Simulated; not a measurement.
Start from WSe2 in the 2H-MoS2 type structure (space group P6_3/mmc, No. 194; a = 3.2791 Å, c = 12.7861 Å; layered, stacked along the Cartesian z axis).

(Cell as relaxed with PBE-D3(BJ).)

Levels (PAW): PBE-D3(BJ) (420 eV, no spin-orbit coupling); r2SCAN+rVV10 (500 eV, without spin-orbit coupling).

Each level relaxes its own structure.

| base | PBE-D3(BJ) | r2SCAN+rVV10 |
|---|---|---|
| volume per atom | 19.84 Å³ | 20.67 Å³ |
| lattice parameter a | 3.279 Å | 3.300 Å |
| band gap | 0.87 eV | 1.12 eV |

One thing is altered: cell and atoms relaxed at a pressure of 3 GPa.

| quantity | PBE-D3(BJ) | r2SCAN+rVV10 |
|---|---|---|
| smallest direct gap | 1.64 eV | ? |
| lattice parameter a | 3.248 Å | ? |
| band gap | 0.71 eV | ? |

Problem. Given the PBE-D3(BJ) results, estimate those of r2SCAN+rVV10.

Solution. 
- smallest direct gap, r2SCAN+rVV10: 1.68 eV
- lattice parameter a, r2SCAN+rVV10: 3.270 Å
- band gap, r2SCAN+rVV10: 0.93 eV

PBE-D3(BJ)'s smallest direct gap lies 0.04 eV below r2SCAN+rVV10's; PBE-D3(BJ)'s lattice parameter a lies 0.0228 Å below r2SCAN+rVV10's (0.7 %); PBE-D3(BJ)'s band gap lies 0.22 eV below r2SCAN+rVV10's. Neither level is exact; r2SCAN+rVV10 is the comparison here, not a measurement.

With W present, leaving out spin-orbit coupling can change the band edges. Load acts through the strain it causes; cell and atoms are relaxed under it. Stability against distortions was not tested.
